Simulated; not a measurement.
# 2HA TaS₂ (model structure) (like a known undistorted form, which takes a superstructure on cooling)

Calculation: PBE (PAW).

Cell: relaxed at this level.

* **interlayer binding energy**: 0.9 meV/Å²
* **layer repeat distance**: 6.991 Å

Note: the cell has widely spaced layers and the level no dispersion term, so their spacing and the moduli can rest on weak binding.

Spin–orbit coupling is not included.

Static lattice: no zero-point or thermal effects.

Cost on a shared machine: about 5 core-minutes (a rough figure).

A model structure was made by putting elements into a prototype or built by hand; here it ended with the formula and space group of a phase in our tables.
